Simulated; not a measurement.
Sc on the 1x1 (111) surface of rock-salt TiN (cut with top plane N), one in a 2x2 cell, energies for each (31.2 Å²). Energies are against an atom of hcp Sc, without zero-point or thermal terms; each row is named by its start.

Host crystal: rock-salt TiN, a metal or without a clear band gap (PBE).

These are PBE (plane waves to 420 eV, PAW) values and carry that method's errors.

### Question
Which site binds most strongly?
A. top Ti
B. hollow N-N-N-Ti-Ti-Ti over N at depth 2.3 Å
C. top N

### Answer
B, hollow N-N-N-Ti-Ti-Ti over N at depth 2.3 Å. Adsorption energies: hollow N-N-N-Ti-Ti-Ti over N at depth 2.3 Å -3.20 eV; top Ti -2.59 eV; top N 0.21 eV.
